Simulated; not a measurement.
The slab is wurtzite AlN(10-10), 3x2 cell, 3 double layers, lowest double layer fixed; cell 9.3 x 10.0 Å; about 6 Å thick over the host's atoms, 24 atoms held. Method: PBE-D3(BJ) (plane waves to 420 eV, PAW). Sampling: 1x1x1 k points. The slab states were run without spin polarisation. A thicker slab, a larger cell or a denser mesh can move such energies by a tenth of an eV or more. Each barrier is the saddle point's height over the relaxed start (climbing-image NEB, finished by a saddle search where needed); no vibrational corrections are included. The saddle order is not shown. The ends were relaxed from one prepared geometry each.

Consider this step: CH3OH dissociates at its O-H bond, O on Al and H on N (to an N site 3.2 Å from the first). Bonds to break: O(a1)-H(a3). Bonds to form or keep: N(24)-H(a3), Al(37)-O(a1).

Relaxed start, atoms near the reaction:

```
atom    x (Å)   y (Å)   z (Å)
------  -----  ------  ------
N(0)    0.006   1.864   7.229
Al(1)   0.005   0.110   6.978
Al(2)   1.560   2.450   6.452
N(3)    1.570   4.344   6.359
Al(4)   1.558  -0.022   4.498
N(5)    1.561   1.873   4.566
N(12)   0.008   6.841   7.226
Al(13)  0.014   5.085   6.976
Al(14)  1.568   7.415   6.448
N(15)   1.556  -0.639   6.354
Al(16)  1.570   4.955   4.519
N(17)   1.560   6.853   4.563
N(24)   3.117   1.856   7.232
Al(25)  3.114   0.101   6.971
Al(26)  4.669   2.448   6.439
N(27)   4.656   4.342   6.362
Al(28)  4.670  -0.023   4.497
N(29)   4.668   1.872   4.562
Al(30)  3.113   2.470   3.723
N(31)   3.114   4.362   3.660
N(36)   3.114   6.856   7.229
Al(37)  3.110   5.051   7.126
Al(38)  4.659   7.415   6.446
N(39)   4.673  -0.639   6.354
Al(40)  4.656   4.955   4.517
N(41)   4.669   6.853   4.563
Al(42)  3.114   7.443   3.726
N(48)   6.220   1.867   7.231
Al(49)  6.223   0.113   6.976
N(60)   6.218   6.838   7.229
Al(61)  6.218   5.085   6.959
C(a0)   3.832   3.805   9.835
O(a1)   3.104   4.780   9.036
H(a2)   3.675   2.844   9.330
H(a3)   3.275   5.717   9.285
H(a4)   4.902   4.052   9.854
H(a5)   3.419   3.800  10.850
```

Q: Is there a barrier, and what are it and the reaction energy?

A: Barrier 0.25 eV forward and 1.41 eV back, reaction energy -1.16 eV.

Q: How long are the bonds that change, at the top of the path?

A: 
| pair | start (Å) | top (Å) | end (Å) |
|---|---|---|---|
| N(24)-H(a3) | 4.38 | 3.56 | 1.03 |
| Al(37)-O(a1) | 1.93 | 1.97 | 1.78 |
| O(a1)-H(a3) | 0.98 | 0.97 | 2.14 |
